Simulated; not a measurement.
**Defect calculation: Sn on the Al site (Sn_Al) in metastable zinc-blende AlN**

The numbers are results of PBE, PAW (plane waves to 420 eV), not measurements. The supercell holds 64 host sites (2×2×2 repeats of the unit cell), with a 2×2×2 shifted k-point sampling for the final energies. Site at the start: the Al site. Energies of charged states are corrected for periodic images (point charge plus alignment at distant sites). Dielectric constants: PBE linear response of the host. Host gap at this level: 3.31 eV. A cell of this size leaves errors of a few tenths of an eV. Levels are measured in PBE's own, too narrow, gap. Spin–orbit coupling is left out. Each state is the lowest found from its start.

```json
[
 {"charge": "+1", "moment (μB)": "not spin-polarised", "largest move off a lattice site (Å)": "0.15", "image correction with alignment (eV)": "0.57"},
 {"charge": "0*", "moment (μB)": "1.0", "largest move off a lattice site (Å)": "0.24", "image correction with alignment (eV)": "–"},
 {"charge": "−1†", "moment (μB)": "not spin-polarised", "largest move off a lattice site (Å)": "0.33", "image correction with alignment (eV)": "-0.12"}
]
```

* At this level the carrier isn't localised at the defect: at charge 0 electrons occupy the conduction band. Such a state is shallow or no state of the defect, and this cell gives it no level.

† Not settled in this cell, so no level is given: charge −1: carriers not clearly localised, level within 0.1 eV of a band edge or past it.

Flagged in the runs: a doubtful potential alignment.
